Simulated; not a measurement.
VPbO3: pressure series

The reference is VPbO3 in the cubic perovskite structure (space group Pm-3m, No. 221; a = 3.845 Å; a cell from a computed database, its experimental status unchecked).

Cell and atoms are relaxed at each pressure.

Level of theory: PBEsol/PAW, no spin-orbit coupling.

Notes on the quantities. enthalpy: H = E + PV relative to the base's energy.

```
case                   enthalpy  lattice parameter a
----------------  -------------  -------------------
base                          –              3.845 Å
pressure −2 GPa   -0.14 eV/atom              3.858 Å
pressure −1 GPa   -0.07 eV/atom              3.851 Å
pressure 0.3 GPa  +0.02 eV/atom              3.843 Å
pressure 0.7 GPa  +0.05 eV/atom              3.841 Å
pressure 1.5 GPa  +0.11 eV/atom              3.836 Å
pressure 3 GPa    +0.21 eV/atom              3.827 Å
pressure 5 GPa    +0.35 eV/atom                    ?
pressure 7.5 GPa  +0.52 eV/atom              3.801 Å
pressure 10 GPa   +0.69 eV/atom              3.788 Å
```

### Question
Complete the table.

### Answer

- pressure 5 GPa, lattice parameter a: 3.815 Å

Load acts through the strain it causes; cell and atoms are relaxed under it. Stability against distortions was not tested. No other phases were tried under pressure. Seeded moments were not kept for the base. No Hubbard U is applied, and correlation can decide whether such a compound is a metal. The final runs are not spin-polarised. An odd electron count without spin: VPbO3. Many cubic perovskites are stable only at high temperature; tilts and polar distortions were not tested.
